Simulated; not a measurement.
A structure of Ag(In,Ga)Se2 alloy cell Ag4GaIn3Se8 (chalcopyrite start) off equilibrium:

```yaml
crystal:
  lattice:
    - [6.16106, 0.00000, 0.00000]
    - [0.00000, 6.16106, 0.00000]
    - [0.00000, 0.00000, 11.87364]
  atoms:
    - { symbol: Ag, position: [0.00000, 0.00000, 0.00000] }
    - { symbol: Ag, position: [0.50000, 0.50000, 0.50000] }
    - { symbol: Ag, position: [0.00000, 0.50000, 0.24527] }
    - { symbol: Ag, position: [0.50000, 0.00000, 0.75473] }
    - { symbol: In, position: [0.00000, 0.00000, 0.50000] }
    - { symbol: Ga, position: [0.50000, 0.50000, 0.00000] }
    - { symbol: In, position: [0.50000, 0.00000, 0.24461] }
    - { symbol: In, position: [0.00000, 0.50000, 0.75539] }
    - { symbol: Se, position: [0.24674, 0.24980, 0.62768] }
    - { symbol: Se, position: [0.73416, 0.73495, 0.11488] }
    - { symbol: Se, position: [0.73495, 0.26584, 0.88512] }
    - { symbol: Se, position: [0.24980, 0.75326, 0.37231] }
    - { symbol: Se, position: [0.26584, 0.26505, 0.11488] }
    - { symbol: Se, position: [0.75326, 0.75020, 0.62768] }
    - { symbol: Se, position: [0.75020, 0.24674, 0.37231] }
    - { symbol: Se, position: [0.26505, 0.73416, 0.88512] }
```

Computed with PBE (plane waves to 420 eV, PAW). Spin–orbit coupling is left out. Its k-point mesh 4×4×2, Fermi–Dirac width 0.01 eV.

Question: What forces act on the atoms (eV/Å, in the order given), and what is the pressure?

Answer: 
```csv
atom,Fx,Fy,Fz
Ag1,0.000,0.000,0.000
Ag2,0.000,0.000,0.000
Ag3,0.000,0.000,-0.059
Ag4,0.000,0.000,0.059
In5,0.000,0.000,0.000
Ga6,0.000,0.000,0.000
In7,0.000,0.000,-0.156
In8,0.000,0.000,0.156
Se9,-0.034,-0.023,0.010
Se10,0.007,0.110,0.140
Se11,0.110,-0.007,-0.140
Se12,-0.023,0.034,-0.010
Se13,-0.007,-0.110,0.140
Se14,0.034,0.023,0.010
Se15,0.023,-0.034,-0.010
Se16,-0.110,0.007,-0.140
```

Pressure: -0.06 GPa.
